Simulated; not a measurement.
LiF: response to strain

Base system: LiF in the rock salt structure (space group Fm-3m, No. 225; a = 4.068 Å). Axes: x, y, z lie along the cube axes.

Strains are applied to the cell and any free atomic positions relax; under biaxial strain the out-of-plane vector relaxes too; under stress the whole cell relaxes.

All numbers come from PBE/PAW, no spin-orbit coupling.

Notes on the quantities. pressure: mean of the normal stresses, compression positive.

```tsv
variant	pressure	band gap	space group
base	0.01 GPa	8.83 eV	Fm-3m (No. 225)
biaxial strain +0.40 %, plane normal [001], relaxed out of plane	-0.30 GPa	8.79 eV	I4/mmm (No. 139)
biaxial strain +1.23 %, plane normal [001], relaxed out of plane	…	…	I4/mmm (No. 139)
biaxial strain +2.21 %, plane normal [001], relaxed out of plane	-1.47 GPa	8.58 eV	I4/mmm (No. 139)
biaxial strain −2.81 %, plane normal [110], relaxed out of plane	3.19 GPa	9.06 eV	Immm (No. 71)
biaxial strain +0.58 %, plane normal [110], relaxed out of plane	-0.58 GPa	8.73 eV	Immm (No. 71)
uniaxial strain ε_xx = +2.14 %	-1.31 GPa	8.62 eV	I4/mmm (No. 139)
tensor shear ε_yz = −0.95 %	0.02 GPa	8.78 eV	Immm (No. 71)
uniaxial stress, 2 GPa compression along x	–	8.87 eV	I4/mmm (No. 139)
uniaxial stress, 0.5 GPa compression along x	–	8.84 eV	I4/mmm (No. 139)
```

Some entries are withheld; estimate them.


- biaxial strain +1.23 %, plane normal [001], relaxed out of plane, pressure: -0.87 GPa
- biaxial strain +1.23 %, plane normal [001], relaxed out of plane, band gap: 8.69 eV

A biaxial case was relaxed in a doubled cell and then solved in the primitive one. Beyond what the load breaks, stability against distortions was not tested.
